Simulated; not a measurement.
The decay constant κ of evanescent states in the gap governs leakage through a thin film.

Here is the system:

```xyz
2
Lattice="4.0901 0.0000 0.0000 0.0000 5.7843 0.0000 2.0451 2.8922 2.0451" Properties=species:S:1:pos:R:3 pbc="T T T"
Ag     0.0000     0.0000     0.0000
Br     0.0000     2.8922     0.0000
```

The cell is taken as given.

Transport runs along the normal of the first two printed cell vectors, the (110) plane of the conventional cell.

The gap is the functional's own. No spin-orbit coupling. Mid-gap values are those at the computed energy nearest the middle.

Estimate the band gap and the smallest decay constant κ at mid-gap that the program with r2SCAN returns for this system.

Gap 1.29 eV on a 14×14×14 mesh; κ = 0.172 1/Å, at the zone centre.
